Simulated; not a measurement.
Cell and atoms of amorphous Al$_{45}$O$_{72}$H$_{9}$: The frame is taken from the quench, at a set temperature of 300 K (mean kinetic temperature of the stretch 341 K), run with the CHGNet potential and a short-range wall. O atoms were pushed apart under 1.9 Å during the dynamics, to hinder bonds among them. The volume is set by the preparation, not predicted. It is a model cell: composition and starting density were chosen by hand, and all elements were melted together. The stretch lasted under a few ps.

```
CELL_PARAMETERS angstrom
     10.64792     0.00000     0.00000
      0.00000    10.64792     0.00000
      0.00000     0.00000    10.64792
ATOMIC_POSITIONS crystal
  Al 0.45679 0.91106 0.20814
  Al 0.58065 0.40693 0.19391
  Al 0.60362 0.61424 0.38946
  Al 0.44041 0.71856 0.59347
  Al 0.90354 0.67662 0.29396
  Al 0.87210 0.19313 0.22786
  Al 0.12571 0.17476 0.01547
  Al 0.18400 0.56039 0.62688
  Al 0.13465 0.76312 0.87070
  Al 0.46190 0.83044 0.97017
  Al 0.92354 0.72106 0.00464
  Al 0.28658 0.01704 0.47481
  Al 0.04672 0.43818 0.37884
  Al 0.78451 0.51060 0.85429
  Al 0.95539 0.86922 0.71163
  Al 0.25765 0.00259 0.85690
  Al 0.90591 0.58594 0.55630
  Al 0.72954 0.36941 0.44663
  Al 0.63335 0.12804 0.29563
  Al 0.42452 0.16362 0.08901
  Al 0.76053 0.78960 0.51409
  Al 0.70536 0.80586 0.82137
  Al 0.35547 0.26592 0.82480
  Al 0.03833 0.23725 0.73999
  Al 0.25570 0.41832 0.13508
  Al 0.35202 0.47087 0.39096
  Al 0.37901 0.63830 0.17609
  Al 0.74746 0.88957 0.19605
  Al 0.95672 0.45082 0.10269
  Al 0.35619 0.59401 0.89028
  Al 0.76553 0.05105 0.65860
  Al 0.14255 0.45860 0.88900
  Al 0.70855 0.29304 0.72790
  Al 0.24604 0.26283 0.50219
  Al 0.54291 0.93195 0.47048
  Al 0.09082 0.11608 0.28912
  Al 0.84098 0.22836 0.96187
  Al 0.64469 0.66737 0.08318
  Al 0.55881 0.06161 0.88567
  Al 0.18845 0.88225 0.11624
  Al 0.48080 0.22531 0.55039
  Al 0.23486 0.76241 0.42016
  Al 0.93481 0.21284 0.48169
  Al 0.01431 0.89404 0.38836
  Al 0.50714 0.46929 0.66519
  O  0.27264 0.69264 0.56738
  O  0.85841 0.84544 0.32766
  O  0.55873 0.24219 0.18562
  O  0.71788 0.94488 0.55004
  O  0.45247 0.00178 0.03311
  O  0.87740 0.53201 0.70840
  O  0.92082 0.76396 0.57488
  O  0.85993 0.88269 0.05112
  O  0.57588 0.89186 0.85633
  O  0.97200 0.52285 0.25262
  O  0.99131 0.17720 0.89139
  O  0.27969 0.56178 0.05582
  O  0.08391 0.21887 0.57796
  O  0.06966 0.73920 0.34424
  O  0.40713 0.03674 0.78812
  O  0.80154 0.34117 0.85721
  O  0.33628 0.13461 0.57261
  O  0.48576 0.65949 0.99334
  O  0.18444 0.60856 0.80992
  O  0.13058 0.94961 0.25983
  O  0.72214 0.10144 0.96778
  O  0.32717 0.63441 0.33644
  O  0.81518 0.68629 0.15172
  O  0.40890 0.31781 0.42859
  O  0.47151 0.21758 0.93366
  O  0.48328 0.56323 0.51178
  O  0.60260 0.95124 0.29929
  O  0.43786 0.60777 0.74609
  O  0.58864 0.76454 0.45244
  O  0.61208 0.83547 0.09634
  O  0.76374 0.06910 0.19331
  O  0.56285 0.64973 0.23305
  O  0.68739 0.71567 0.67741
  O  0.37063 0.88923 0.39177
  O  0.15256 0.91940 0.51060
  O  0.06304 0.54839 0.51822
  O  0.19936 0.42144 0.29808
  O  0.34349 0.81461 0.13539
  O  0.39309 0.07225 0.22899
  O  0.79289 0.63178 0.42861
  O  0.83369 0.21837 0.62616
  O  0.76420 0.23188 0.36348
  O  0.30255 0.41761 0.88010
  O  0.07155 0.39963 0.75488
  O  0.64437 0.47134 0.76609
  O  0.84740 0.32416 0.11153
  O  0.96197 0.02153 0.64404
  O  0.96308 0.05827 0.39503
  O  0.80597 0.92763 0.77049
  O  0.25257 0.42506 0.56180
  O  0.73911 0.67259 0.91939
  O  0.01137 0.14242 0.14265
  O  0.62954 0.33909 0.58074
  O  0.22344 0.15154 0.37604
  O  0.65702 0.45478 0.32951
  O  0.55749 0.11267 0.45854
  O  0.18765 0.01175 0.00534
  O  0.93207 0.54119 0.96792
  O  0.88406 0.41753 0.47001
  O  0.14360 0.89602 0.75194
  O  0.43201 0.32135 0.69659
  O  0.42318 0.46047 0.21364
  O  0.64060 0.47857 0.05680
  O  0.64053 0.14228 0.74392
  O  0.45165 0.88914 0.61316
  O  0.28015 0.24606 0.08925
  O  0.00591 0.27722 0.32914
  O  0.97039 0.76584 0.83869
  O  0.21026 0.17131 0.82747
  O  0.09595 0.37866 0.02582
  O  0.30046 0.80916 0.89572
  O  0.09267 0.77244 0.03335
  H  0.86330 0.94456 0.98816
  H  0.58679 0.48921 0.98199
  H  0.43371 0.97371 0.72136
  H  0.68154 0.61777 0.67526
  H  0.95295 0.47546 0.72651
  H  0.34355 0.11853 0.28903
  H  0.73081 0.07098 0.05385
  H  0.02196 0.05135 0.57881
  H  0.15659 0.90041 0.64827
```

Computed with PBE, scalar-relativistic without spin-orbit coupling (plane waves to 420 eV, PAW). Sampling: the zone centre alone; Fermi-Dirac width 0.02 eV; no spin polarisation.

Problem. What static pressure (without the ions' kinetic part) does the frame have on this sampling and cutoff?

Solution. 1.21 GPa

Problem. Give the forces on the atoms.

Solution. 
| atom | Fx | Fy | Fz |
|---|---|---|---|
| Al1 | 1.33 | 2.02 | 0.99 |
| Al2 | -1.33 | -0.80 | 0.04 |
| Al3 | 0.24 | -0.75 | -1.12 |
| Al4 | 0.13 | 0.28 | 1.35 |
| Al5 | 0.90 | 0.05 | 0.04 |
| Al6 | 0.27 | 1.26 | 0.15 |
| Al7 | 0.05 | 0.53 | -0.70 |
| Al8 | 1.04 | -0.79 | 0.68 |
| Al9 | 1.47 | 0.24 | -0.52 |
| Al10 | -0.28 | 0.82 | -0.01 |
| Al11 | -1.26 | 0.61 | -0.48 |
| Al12 | -0.62 | -1.11 | -0.79 |
| Al13 | -0.34 | 0.26 | -0.47 |
| Al14 | 0.44 | 1.33 | 0.48 |
| Al15 | -0.13 | -0.02 | 0.14 |
| Al16 | 0.12 | -0.71 | -1.57 |
| Al17 | 0.28 | -0.38 | -0.97 |
| Al18 | 0.01 | -0.49 | 0.20 |
| Al19 | -0.61 | -0.08 | 1.01 |
| Al20 | 0.80 | 0.60 | 0.02 |
| Al21 | -0.73 | 0.17 | -0.02 |
| Al22 | 0.56 | -0.71 | -0.63 |
| Al23 | -0.55 | -0.08 | 1.34 |
| Al24 | 1.34 | -0.61 | 0.21 |
| Al25 | 0.40 | -2.59 | 0.46 |
| Al26 | -0.67 | -0.31 | -0.22 |
| Al27 | 1.72 | -0.46 | -0.26 |
| Al28 | 0.44 | 0.92 | -0.56 |
| Al29 | 0.02 | -0.77 | 0.20 |
| Al30 | -0.25 | -0.30 | 0.61 |
| Al31 | 0.90 | 0.91 | 1.19 |
| Al32 | -0.37 | 0.24 | -0.50 |
| Al33 | -0.75 | 1.18 | -1.27 |
| Al34 | -0.08 | 0.77 | 0.67 |
| Al35 | 0.94 | 0.42 | 0.51 |
| Al36 | -0.17 | -0.32 | -0.15 |
| Al37 | 0.61 | -1.03 | 1.03 |
| Al38 | 0.58 | -0.36 | -0.25 |
| Al39 | -0.46 | 1.35 | -0.40 |
| Al40 | -1.24 | 0.49 | -0.10 |
| Al41 | 0.44 | 0.86 | 0.51 |
| Al42 | -0.37 | -0.36 | -1.04 |
| Al43 | 0.08 | 0.56 | 0.00 |
| Al44 | 0.45 | 0.43 | -0.56 |
| Al45 | 0.07 | -0.11 | 0.43 |
| O46 | -0.33 | 0.13 | 0.47 |
| O47 | -1.04 | -0.40 | 0.17 |
| O48 | 0.36 | -0.89 | 0.06 |
| O49 | -1.24 | -0.41 | -1.88 |
| O50 | 1.15 | -0.67 | -0.73 |
| O51 | -0.16 | 0.05 | 0.73 |
| O52 | 0.15 | 0.57 | 0.55 |
| O53 | -0.06 | -1.49 | 1.02 |
| O54 | -0.70 | -0.33 | 0.66 |
| O55 | -0.23 | 0.38 | -0.64 |
| O56 | -1.45 | 0.27 | 0.91 |
| O57 | -0.71 | 1.26 | 0.11 |
| O58 | -0.25 | 0.46 | -0.85 |
| O59 | 0.29 | -0.22 | 0.78 |
| O60 | -0.11 | 0.21 | 0.86 |
| O61 | 0.03 | 0.14 | -0.22 |
| O62 | 0.15 | 0.51 | 0.90 |
| O63 | -0.43 | 0.27 | -0.02 |
| O64 | -0.42 | 0.19 | -0.48 |
| O65 | 0.09 | 0.13 | -0.64 |
| O66 | 0.02 | 1.05 | -1.39 |
| O67 | -1.11 | 1.37 | 0.13 |
| O68 | -0.19 | -0.22 | -0.31 |
| O69 | -0.39 | -0.01 | 0.36 |
| O70 | 0.79 | -0.65 | 0.24 |
| O71 | 1.18 | -0.93 | 0.17 |
| O72 | -0.59 | -0.25 | -0.23 |
| O73 | 0.00 | 0.22 | -1.84 |
| O74 | 0.75 | 0.42 | 1.20 |
| O75 | -0.37 | 0.16 | 0.33 |
| O76 | 0.09 | -0.19 | 0.28 |
| O77 | -1.00 | 0.38 | -0.64 |
| O78 | 0.06 | -1.78 | -1.58 |
| O79 | -0.30 | 0.29 | -0.77 |
| O80 | 0.26 | -0.98 | -0.36 |
| O81 | -0.85 | 0.56 | -0.65 |
| O82 | 0.24 | 0.29 | 0.70 |
| O83 | 0.20 | -1.37 | 0.93 |
| O84 | 0.60 | -0.77 | -0.35 |
| O85 | -0.56 | 0.74 | 0.71 |
| O86 | 0.59 | -0.74 | 0.17 |
| O87 | 0.37 | -1.33 | -0.41 |
| O88 | 0.93 | 0.25 | -0.15 |
| O89 | -0.94 | -0.11 | -0.16 |
| O90 | -0.21 | -0.24 | -0.10 |
| O91 | -0.11 | -1.55 | -0.50 |
| O92 | -0.09 | 0.52 | -0.40 |
| O93 | 0.07 | 1.22 | 0.14 |
| O94 | 0.12 | -0.24 | 0.64 |
| O95 | 0.51 | 0.10 | -1.21 |
| O96 | -0.01 | 0.05 | 0.47 |
| O97 | 0.96 | -0.20 | -0.65 |
| O98 | -0.39 | 0.60 | -1.69 |
| O99 | 0.20 | -0.67 | 0.12 |
| O100 | -0.40 | 0.76 | 0.96 |
| O101 | 0.13 | -1.07 | -0.66 |
| O102 | -0.29 | 0.07 | 0.77 |
| O103 | -0.25 | 1.15 | -0.23 |
| O104 | 0.47 | -0.14 | 1.15 |
| O105 | -0.25 | 0.65 | -1.35 |
| O106 | 1.23 | -0.02 | -1.79 |
| O107 | -1.28 | -0.28 | -0.30 |
| O108 | 0.46 | 1.06 | -1.19 |
| O109 | 0.22 | -1.19 | 0.04 |
| O110 | 0.25 | -0.81 | -0.60 |
| O111 | -1.66 | 0.68 | 0.35 |
| O112 | -0.27 | -0.93 | 0.87 |
| O113 | -0.22 | -0.98 | 0.55 |
| O114 | 0.01 | 0.59 | 0.17 |
| O115 | 0.14 | -0.07 | 2.10 |
| O116 | 1.42 | 0.36 | 0.30 |
| O117 | -0.55 | -0.88 | 0.95 |
| H118 | 0.06 | 1.31 | -0.97 |
| H119 | -0.01 | -0.61 | 0.46 |
| H120 | -0.16 | -0.43 | -0.74 |
| H121 | -0.01 | 2.16 | 0.94 |
| H122 | 0.46 | -0.31 | 0.06 |
| H123 | -0.63 | 0.42 | 0.78 |
| H124 | -0.13 | -0.11 | 1.07 |
| H125 | -0.31 | -0.67 | 0.83 |
| H126 | 0.26 | -0.02 | 0.86 |
(forces in eV/Å)
